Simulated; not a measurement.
What electrons 1.0×10^22 cm⁻³ does to Ge

Start from Ge in the diamond structure (space group Fd-3m, No. 227; a = 5.675 Å).

The change: electron doping at 1.0×10^22 cm⁻³ (0.457 per cell), with a uniform compensating background at fixed cell and a 300 K Fermi–Dirac width.

The values are results of plane-wave PAW DFT at the r2SCAN level (unnamed code 500 eV), spin-orbit coupling left out, not measurements. Settings: 23×23×23 k-points, 0.0259 eV Fermi–Dirac smearing.

```csv
quantity,base,changed,shift
gap between the host's bands,0.36 eV,0.37 eV,+0.01 eV
gap character,direct at Γ,indirect from Γ to L (the minimum at Γ lies less than 0.01 eV higher),–
"valley order (the lowest conduction-band minima on the path, energy above the VBM, named in the base's zone)","Γ 0.36 eV; L along ⟨111⟩ 0.43 eV; a point along ⟨100⟩, about 0.9 Å⁻¹ from Γ 0.79 eV","L along ⟨111⟩ 0.37 eV; Γ 0.37 eV; a point along ⟨100⟩, about 0.9 Å⁻¹ from Γ 0.65 eV",–
Fermi level relative to the doped band's edge (positive inside the band; to 0.05 eV),–,+1.10 eV,–
```

Charged cell with a jellium background: band edges are those of the host's band count, energies are not comparable with the neutral cell, and many-body gap narrowing is missing. No phonon test of stability was made. The real Ge has an indirect gap at ambient pressure; r2SCAN orders its close-lying valleys differently.
